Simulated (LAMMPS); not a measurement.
Consider a symmetric tilt boundary about [001] in Mo (bcc), boundary plane (310) of one grain on (3-10) of the other (0 K).

Method: machine-learned potential (static), pair style snap, file Mo_Zuo_JPCA2020.quadratic.snap (LAMMPS).

Starting crystal:

Space group Im-3m (No. 229); a = b = c = 3.170 Å, α = β = γ = 90.00°

```csv
atom,site,symmetry,x,y,z
Mo,2a,m-3m,0.0000,0.0000,0.0000
```

Predict the excess volume, the largest excess energy of an atom, the disorientation (full cubic symmetry).

excess volume: 0.34 Å; largest excess energy of an atom: 0.64 eV; disorientation (full cubic symmetry): 36.87 °.
